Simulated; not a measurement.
Gap of an H-capped BAs nanowire along [111], 14 atoms a period besides the caps at several levels, all on one geometry.

Levels: PBE (plane waves to 420 eV, PAW); PBE with spin-orbit coupling; r2SCAN (plane waves to 500 eV, PAW). Unmarked values and the geometry are of the first. Mesh 1×1×4. No spin polarisation. Isolated but for its images some 11 Å away. An idealised model, cut from the bulk lattice. Only distortions within the start's symmetry and period were free. Values not marked SOC lack spin–orbit coupling.

```tsv
level	gap (eV)
PBE	3.93
PBE+SOC	[?]
r2SCAN	4.39
```

Question: Some entries are withheld; supply them.

Answer: 
- PBE+SOC, gap (eV): 3.92
